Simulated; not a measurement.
PbF2, thickness series

Base system: PbF2 in the fluorite structure (space group Fm-3m, No. 225).

```
PbF2
1.0
    0.00000     2.96092     2.96092
    2.96092     0.00000     2.96092
    2.96092     2.96092     0.00000
Pb F
1 2
Direct
  0.00000   0.00000   0.00000
  0.75000   0.75000   0.75000
  0.25000   0.25000   0.25000
```

Cartesian axes are those of the cell as printed.

Free-standing slabs (3 atom(s) a layer) normal to [111] with 15 Å of vacuum; in-plane cell held at bulk.

All numbers come from r2SCAN (plane waves to 500 eV, PAW, no SOC), earlier PAW set.

| variant | thickness between the outermost nuclei | band gap | change of the spacing d23 from its bulk value of 0.855 Å |
|---|---|---|---|
| base | – | 4.94 eV | – |
| 1 layer | 1.59 Å | 3.97 eV | – |
| 2 layers | 4.49 Å | 4.97 eV | (withheld) |
| 3 layers | 8.06 Å | 4.68 eV | (withheld) |
| 4 layers | 11.43 Å | 4.77 eV | +7.4 % |
| 5 layers | 14.86 Å | 4.70 eV | +6.7 % |
| 6 layers | 18.28 Å | 4.70 eV | +7.0 % |

Task: Some entries are withheld; estimate them.

Result: 
- 2 layers, change of the spacing d23 from its bulk value of 0.855 Å: +13.7 %
- 3 layers, change of the spacing d23 from its bulk value of 0.855 Å: +4.7 %

Spin-orbit coupling, missing from the scalar runs, can matter with Pb. No phonon test of stability was made.

The program is a first-principles code.
